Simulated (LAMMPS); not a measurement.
Impacts of Si atoms on a fresh (001) slab of Si (diamond structure) at 300 K, 0° from the normal (azimuth 0°), up to 40 at each energy; slab depth and time followed grow with the energy.

Method: classical MD, pair style tersoff/zbl, file SiC.tersoff.zbl; code LAMMPS.

| energy (eV) | vacant sites below 4 Å (per ion) |
|---|---|
| 50 | 0.200 |
| 200 | 2.55 |
| 300 | 5.58 |
| 500 | 10.7 |
| 750 | 16.6 |

**Question.** Fit a power law, ln y = a + b ln x, to these rows (x is the first column, y the second) and predict the run at x = 100.

**Answer.** Least squares gives a = -7.9877 and b = 1.664. At x = 100 the fit predicts 0.722 per ion. The run itself gave 0.9 ± 0.1, so the fit is 22 % low.

Caution: depths under zero lie above the old surface, the extra atoms can include the ion, and sites are counted after a short relaxation.

Caution: no electronic stopping, which lengthens ranges.

Caution: the (001) face starts bulk-cut, without dimer rows.

Caution (1 of the 6 runs): some ions came near the held bottom, so the tail is cut.
